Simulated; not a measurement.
A set of related cells and their work function (top / bottom face where they differ).

Cell A: a slab of Cu (fcc, Fm-3m) cut along (100), 16 atoms, square cell of 5.13 Å (26.3 Å²), symmetry P4/nmm within 0.02 Å, 5.3 Å thick under 16 Å of vacuum, in-plane vectors held at the crystal's; planes from bottom to top: Cu4 × 4; all atoms within 0.5 Å of the crystal's sites, so no reconstruction; spin state with PBE: run without spin, k-point mesh 9×9×1.
```
CELL_PARAMETERS angstrom
      5.13214     0.00000     0.00000
      0.00000     5.13214     0.00000
      0.00000     0.00000    21.44346
ATOMIC_POSITIONS crystal
  Cu 0.00000 0.00000 0.37525
  Cu 0.00000 0.50000 0.37525
  Cu 0.50000 0.00000 0.37525
  Cu 0.50000 0.50000 0.37525
  Cu 0.25000 0.25000 0.45733
  Cu 0.25000 0.75000 0.45733
  Cu 0.75000 0.25000 0.45733
  Cu 0.75000 0.75000 0.45733
  Cu 0.00000 0.00000 0.54267
  Cu 0.00000 0.50000 0.54267
  Cu 0.50000 0.00000 0.54267
  Cu 0.50000 0.50000 0.54267
  Cu 0.25000 0.25000 0.62475
  Cu 0.25000 0.75000 0.62475
  Cu 0.75000 0.25000 0.62475
  Cu 0.75000 0.75000 0.62475
```

Cell B: a slab of Cu (fcc, Fm-3m) cut along (100), 18 atoms, square cell of 5.13 Å (26.3 Å²), symmetry P4mm within 0.02 Å, 7.1 Å thick under 16 Å of vacuum, in-plane vectors held at the crystal's; planes from bottom to top: Cu4 × 4 | Cl2; added, foreign or displaced atoms, above the top plane: two times Cl bound to 4 Cu at 2.46 Å; spin state with PBE: run without spin, k-point mesh 9×9×1.
```xyz
18
Lattice="5.1321 0.0000 0.0000 0.0000 5.1321 0.0000 0.0000 0.0000 23.0697" Properties=species:S:1:pos:R:3 pbc="T T T"
Cu     0.0000     0.0000     8.0391
Cu     0.0000     2.5661     8.0315
Cu     2.5661     0.0000     8.0315
Cu     2.5661     2.5661     8.0391
Cu     1.2830     1.2830     9.7887
Cu     1.2830     3.8491     9.7887
Cu     3.8491     1.2830     9.7887
Cu     3.8491     3.8491     9.7887
Cu     0.0000     0.0000    11.6235
Cu     0.0000     2.5661    11.6152
Cu     2.5661     0.0000    11.6152
Cu     2.5661     2.5661    11.6235
Cu     1.2830     1.2830    13.4319
Cu     1.2830     3.8491    13.4319
Cu     3.8491     1.2830    13.4319
Cu     3.8491     3.8491    13.4319
Cl     0.0000     0.0000    15.0932
Cl     2.5661     2.5661    15.0932
```

Plane-wave PAW calculations with the program, its PAW set soft_1, cutoff 500 eV. The structures are at rest with PBE, within the held lattices; other levels are single points on them. Neutral cells; Fermi-Dirac smearing of at most 0.10 eV in the solids, energies taken to zero width. The lattices are those relaxed with PBE, so at other levels the solids can be strained. The structures are the rest points that the relaxations reached, not proven lowest. The d electrons get no Hubbard U. Values are for these cell sizes. A dispersion term ran beside these levels; it doesn't touch the electrons. Vacuum level less Fermi level; the slabs are metallic.

**Question.** Predict the work function (top / bottom face where they differ) (eV) of each cell with r2SCAN.

**Answer.** 
| cell | r2SCAN |
|---|---|
| A | 4.52 |
| B | 5.44 / 4.51 |

With r2SCAN the top face's value of B exceeds that of A by 0.92 eV.
